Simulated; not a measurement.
This concerns the energy of cell A over ZrO2 (Pca2₁). Reaction: 24 ZrO2 (Pca2₁) → cell A. The sign is products less reactants. The value is per atom of the right-hand side.

Cell A: a cell of composition Zr24O48, 5.89 g/cm³, strained in plane, with a, b and their angle held at those of ZrO2 (Pca2₁); spin state with PBE: run without spin, k-point mesh 4×4×1.
```xyz
72
Lattice="5.3238 0.0000 -0.0002 0.0000 5.0981 0.0000 -0.0009 0.0000 30.7378" Properties=species:S:1:pos:R:3 pbc="T T T"
Zr    -0.0177     3.8329     4.4527
Zr     5.2892     1.2800     1.8904
Zr     2.6273     3.8181     1.8905
Zr     2.6442     1.2652     4.4526
O      0.9870     2.5512     3.1687
O      4.2669     2.5499     0.6091
O      1.6050     2.5482     0.6092
O      3.6489     2.5468     3.1686
O      1.6182     5.0975     3.1733
O      3.6381     0.0008     0.6110
O      0.9762     5.0972     0.6111
O      4.2801     0.0006     3.1733
Zr     0.0204     3.8321     9.5753
Zr     5.3258     1.2849     7.0135
Zr     2.6639     3.8132     7.0136
Zr     2.6824     1.2660     9.5753
O      1.0288     2.5497     8.2942
O      4.2979     2.5499     5.7337
O      1.6360     2.5481     5.7338
O      3.6907     2.5484     8.2941
O      1.6588     5.0962     8.2949
O      3.6693    -0.0019     5.7316
O      1.0074     5.0999     5.7317
O      4.3207     0.0019     8.2948
Zr     0.0382     3.8231    14.6980
Zr     5.3582     1.2791    12.1366
Zr     2.6963     3.8190    12.1367
Zr     2.7001     1.2750    14.6980
O      1.0560     2.5495    13.4173
O      4.3377     2.5496    10.8569
O      1.6758     2.5484    10.8570
O      3.7179     2.5486    13.4173
O      1.6853     5.0980    13.4173
O      3.7081    -0.0014    10.8545
O      1.0462     5.0995    10.8546
O      4.3472     0.0001    13.4172
Zr     2.6796     1.2836    19.8207
Zr     2.6947     3.8290    17.2592
Zr     5.3566     1.2690    17.2591
Zr     0.0177     3.8145    19.8208
O      3.7170     5.0988    15.9789
O      1.6734     0.0005    18.5392
O      4.3353     5.0975    18.5391
O      1.0551    -0.0008    15.9790
O      4.3463     2.5490    15.9788
O      1.0438     2.5473    18.5418
O      3.7057     2.5508    18.5417
O      1.6844     2.5491    15.9789
Zr     2.6412     1.2836    24.9434
Zr     2.6607     3.8341    22.3823
Zr     5.3226     1.2640    22.3823
Zr    -0.0207     3.8145    24.9435
O      3.6874     5.0990    21.1020
O      1.6327     0.0008    23.6624
O      4.2946     5.0973    23.6624
O      1.0255    -0.0009    21.1021
O      4.3175     2.5473    21.1012
O      1.0040     2.5470    23.6646
O      3.6659     2.5510    23.6645
O      1.6556     2.5508    21.1013
Zr     2.6223     1.2742    30.0669
Zr     2.6252     3.8285    27.5055
Zr     5.2871     1.2695    27.5054
Zr    -0.0396     3.8239    30.0670
O      3.6461     5.1003    26.2273
O      1.6034     0.0006    28.7870
O      4.2653     5.0974    28.7870
O      0.9842    -0.0022    26.2274
O      4.2772     2.5486    26.2229
O      0.9746     2.5498    28.7852
O      3.6365     2.5483    28.7851
O      1.6153     2.5494    26.2230
```

Reference: ZrO2 (Pca2₁), 12 atoms in the cell, the relaxed perfect crystal repeated, atoms not moved again, k-point mesh 4×4×4 on the run's own vectors.

All numbers come from an electronic-structure code, plane waves with PAW, the program's default PAW set, cutoff 420 eV, 500 eV for r2SCAN. The structures are at rest with PBE, within the held lattices; other levels are single points on them. HSE06 runs on coarser k-point meshes, mended by the PBE difference between the two meshes. Neutral cells; Fermi-Dirac smearing of at most 0.05 eV in the solids, energies taken to zero width. The lattices are those relaxed with PBE or held as stated, so at other levels the solids can be strained, which adds to the spread. Larger cells are relaxed from a start prepared with the learned potential CHGNet, on a coarser mesh till forces fall under 0.03 eV/Å, which some starts already meet. A dispersion term (D3(BJ), or D4 for r2SCAN) was computed beside these levels and is taken off wherever the name lacks it. The PAW files were made for PBE and serve at the other functionals too. Space groups of crystals are read within 0.01 Å. No zero-point or thermal terms. The structures are the rest points that the relaxations reached, not proven lowest. No correction for cell size. Cell A has symmetry Pnna within 0.02 Å and got no random move, so less symmetric positions, which may lie lower, weren't tried.

Problem. What value does PBE give?

Solution. 13 meV/atom, for 24 ZrO2 (Pca2₁) → cell A.

Problem. List the value at the remaining levels and say how far they part.

Solution. 
| Functional | value (meV/atom) | less PBE |
|---|---|---|
| r2SCAN | 12 | -1 |
| HSE06 | 14 | 1 |

The levels shown span only 2 meV/atom, too little to tell them apart.
